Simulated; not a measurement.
## How the Voigt–Reuss–Hill shear modulus of white tin (β-Sn) moves with the method

No measured value is used here.

```csv
level (code),value (GPa),cell (Å³/atom)
LDA,19.1,26.17
PBE,9.6,28.41
PBEsol,14.2,26.88
```

Each level is taken at its own relaxed cell. The program's density-functional and Hartree–Fock values are scalar-relativistic unless marked +SOC, with PAW data made under PBE.

The program is an electronic-structure code.
